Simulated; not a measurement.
What biaxial strain −0.91 %, plane normal [110], relaxed out of plane does to hypothetical fluorite HfSi2

The reference is HfSi₂ in the fluorite structure (space group Fm-3m, No. 225; a = 6.182 Å; a hypothetical phase, not in the database extracts checked; relaxed with 0.1 eV smearing). Axes: x, y, z lie along the cube axes.

Perturbation: compressive biaxial strain of 0.91 % in the plane normal to [110], as in epitaxy on a mismatched substrate; the out-of-plane cell vector and the atoms relax.

Calculations: plane-wave PAW DFT at the PBEsol level (unnamed code 420 eV), scalar-relativistic without spin-orbit coupling. Γ-centred 16×16×16 mesh, Fermi–Dirac width 0.1 eV.

The volume per atom grows by 1.87 Å³, from 19.69 Å³ to 21.56 Å³ and the space group goes from Fm-3m (No. 225) to Immm (No. 71). The energy shrinks by 42 meV/atom and the band gap remains zero. The out-of-plane strain is +11.52 % and the ratio −ε⊥/ε∥ amounts to 12.66. The mean in-plane stress (compression positive) amounts to -10.6 GPa.

No phonon test of stability was made. The final runs are not spin-polarised. Under biaxial strain −0.91 %, plane normal [110], relaxed out of plane the cell ends below the base's energy and under in-plane tension: it slid into a distorted structure in which the Si atoms pair up at 2.48 Å. The base is thus at best a shallow minimum at this level, and the strain ratio and stress are not the elastic response of fluorite HfSi2.
